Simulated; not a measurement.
**Na3Sb, response to strain**

Start from Na3Sb (space group P6_3/mmc, No. 194; a = 5.3122 Å, c = 9.4529 Å). Axes: x lies along a and z along c of the hexagonal cell.

Strains are applied to the cell and any free atomic positions relax.

All numbers come from PBEsol, no spin-orbit coupling.

Notes on the quantities. energy relative to the base: free energy F.

```csv
uniaxial strain ε_xx (%),energy relative to the base (meV/atom)
0,0.0
0.75,0.2
1.5,?
2.25,1.8
3,3.2
```

**Question.** Fit ΔE = Aε² + Bε³ (ε in %) to the rows shown and predict the withheld row.

**Answer.** Least squares on the printed values gives A = 0.356 and B = -3.9e-17 meV/atom (largest residual 0.0 meV/atom); this predicts 0.8 meV/atom, and the run gives 0.8 meV/atom, in agreement.

No phonon test of stability was made.
